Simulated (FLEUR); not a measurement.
## Short convergence ladders for C (R-3m, 2 atoms in the cell)

```xyz
2
Lattice="0.0000 1.7924 1.7924 1.7924 0.0000 1.7924 1.7924 1.7924 0.0000" Properties=species:S:1:pos:R:3 pbc="T T T"
C      0.0289     0.0289     0.0289
C      0.8962     0.8962     0.8962
```

Base method: PBE, all-electron FLAPW (FLEUR), scalar-relativistic valence run with FLEUR.

Base settings: Kmax = 4 1/bohr; GmaxXC = 20 1/bohr; xcFunctional = pbe; jspins = 1; l_soc = F; mode = hist; fermiSmearingEnergy = 0.00036749 Htr; mesh (inpgen div1-3) = 4 4 4; inpgen gamma flag = true; Gmax = 20 1/bohr.

**The density cutoff**

Moved along: GmaxXC.

The second cell is the first with its lattice scaled by 0.98.

The mesh stays at the base's, so the ladder's end is converged at best in this setting alone.

Only quantities that move along the ladder and can be compared are tabulated.

```tsv
Gmax	free energy less the last step's (meV/atom)	energy of the compressed cell less the first (meV/atom)
8 1/bohr	-48.22	41.60
8.9 1/bohr	5.74	44.30
9.8 1/bohr	9.72	43.63
11.3 1/bohr	0.46	44.38
12.6 1/bohr	-1.73	44.35
13.9 1/bohr	0.23	44.15
16 1/bohr	-0.04	44.34
20 1/bohr	0.00	44.32
```

Coarsest Gmax that holds the energy of the compressed cell less the first within 2 meV/atom of the last step, with all finer ones: 8.9 1/bohr; the step before is off by 2.7 meV/atom.

Coarsest Gmax that holds the free energy within 0.5 meV/atom of the last step, with all finer ones: 13.9 1/bohr; the step before is off by 1.7 meV/atom.

The energy difference between the two cells stays within 1 meV/atom of the last step's from 8.9 1/bohr on, the total only from 13.9 1/bohr on: much of the error is common to both cells and cancels.

**The setting Gmax**

Moved along: GmaxXC.

The mesh stays at the base's, so the ladder's end is converged at best in this setting alone.

Only quantities that move along the ladder and can be compared are tabulated.

| Gmax | free energy less the last step's (meV/atom) |
|---|---|
| 8.8 1/bohr | -9.90 |
| 10 1/bohr | 9.57 |
| 12 1/bohr | -2.29 |
| 14 1/bohr | 0.54 |
| 18 1/bohr | -0.06 |
| 20 1/bohr | 0.00 |

Coarsest Gmax that holds the free energy within 0.5 meV/atom of the last step, with all finer ones: 18 1/bohr; the step before is off by 0.54 meV/atom.

On the base run: the starting cell has typed, rounded lattice constants, without a prior relaxation at this level. Its lattice was rescaled by up to half a per cent. One atom was moved a little off its site on purpose. Values depend on the basis (sphere radii, cutoffs, local orbitals), which need not be converged. In the base run, forces exceed 1 eV/Å.
